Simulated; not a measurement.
# PBE against r2SCAN: SnSe, isotropic strain −3.94 %

Consider SnSe in the rock salt structure (space group Fm-3m, No. 225; a = 6.0604 Å).

(Cell as relaxed with PBE.)

Levels (PAW, earlier PAW set): PBE (420 eV, spin-orbit coupling left out); r2SCAN (500 eV, scalar-relativistic without spin-orbit coupling).

Each level relaxes its own structure.

| base | PBE | r2SCAN |
|---|---|---|
| volume per atom | 27.82 Å³ | 27.26 Å³ |
| lattice parameter a | 6.060 Å | 6.019 Å |

It is then changed as follows: the cell is scaled by 0.9606 in all directions, atoms relaxed at fixed cell.

```tsv
quantity	PBE	r2SCAN
pressure	7.6 GPa	8.3 GPa
energy relative to the base (free energy F)	+67 meV/atom	+72 meV/atom
```

PBE's pressure lies 0.7 GPa below r2SCAN's; PBE's energy relative to the base lies 4.7 meV/atom below r2SCAN's. Neither level is exact; r2SCAN is the comparison here, not a measurement.

Stability against distortions was not tested. All final runs are without spin polarisation.
